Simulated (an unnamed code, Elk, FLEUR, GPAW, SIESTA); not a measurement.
**One structure in several programs: Cr₃Fe (I4/mmm, 4 atoms in the cell)**

Self-consistent single point.

```
Cr3Fe
1.0
   -1.69307     1.69307     4.03606
    1.69307    -1.69307     4.03606
    1.69307     1.69307    -4.03606
Cr Fe
3 1
Direct
  0.50000   0.50000   0.00000
  0.75000   0.25000   0.50000
  0.25000   0.75000   0.50000
  0.00000   0.00000   0.00000
```
Moments meant for the start (each program seeds them in its own way; μB, in the order of the atoms Cr Cr Cr Fe): 0.0 0.0 0.0 4.0.

All programs got the same cell, k-point mesh and kind of occupations, and the same starting moments (in the unnamed code's words: kpoints.mp_grid.grid = 6 6 6; magnetization.spin_polarized = true; scf.occupations.method = fermi_dirac; scf.occupations.width = 0.1 eV); potentials, basis and cutoffs are each program's usual ones.

```
code                                                                                                                       model  pressure (GPa)  size of the net moment (μB/atom)  k-points           cutoff
------  ------------------------------------------------------------------------------------------------------------------------  --------------  --------------------------------  --------  ---------------
GPAW                                                               LDA (Perdew-Wang 92), GPAW PAW datasets LDA (gpaw-data 1.0.1)          -18.72                              0.23        30           850 eV
Elk                        LDA (PW92), all-electron FP-LAPW, Elk's shipped species files, APW+lo basis with extra local orbitals               –                              0.17        30       rgkmax 7.5
SIESTA  LDA PW92, numerical atomic orbitals DZP, PseudoDojo LDA standard norm-conserving potentials (rewritten from UPF to PSML)          -19.92                              0.31       132      grid 300 Ry
FLEUR                                           LDA (Vosko-Wilk-Nusair), all-electron FLAPW (FLEUR), scalar-relativistic valence               –                              0.20        30  Kmax 3.8 1/bohr
unnamed                                                                                      LDA (PW92), PAW files made with PBE          -18.23                              0.20        30           420 eV
```

A dash marks a value that a program does not give, or that is left out as unsure.

The spread over the programs that give each value: pressure within 1.69 GPa; size of the net moment within 0.14 μB/atom.

The starting cell comes from a database of computed structures (which also holds hypothetical and non-ambient phases and stackings), without a prior relaxation at this level. On the unnamed code's run: The moments shrank to a small part of their start, a low-spin state that need not be the lowest. In the base run, with a pressure of about -18 GPa the cell is away from its equilibrium volume at this level.

Task: Why do the programs differ, and what cannot be compared?

Result: Differences of this kind can come from the potentials, where these differ, and from what each basis and cutoff leave unconverged. The valence holds different numbers of electrons (GPAW 26, SIESTA 58, FLEUR 58, the unnamed code 58). The zero of total energies and Fermi levels follows the potentials and each program's conventions, so they are not compared here. SIESTA uses small atom-centred bases, whose incompleteness enters pressures, forces and empty levels differently from a plane-wave cutoff. Elk and FLEUR treat all electrons, but the usual bases taken here (sphere radii, linearisation, local orbitals, empty states) were not tested for convergence, so the values are no reference for the others. The unnamed code's pressure is given at a fixed set of plane waves, as the other plane-wave codes print theirs; with its correction for the finite basis it is -18.13 GPa. Site moments depend on each program's spheres or projections; the total moment of the cell does not. The programs reduce the same mesh by symmetry to different extents, which changes the work and not the result. In the pressure, SIESTA (by 1.45) lies more than 1 GPa from the median of the plane-wave programs.

Left out of this page: Quantum ESPRESSO and ABINIT (stopped by limits of time or memory).

Keys are those of the unnamed code.
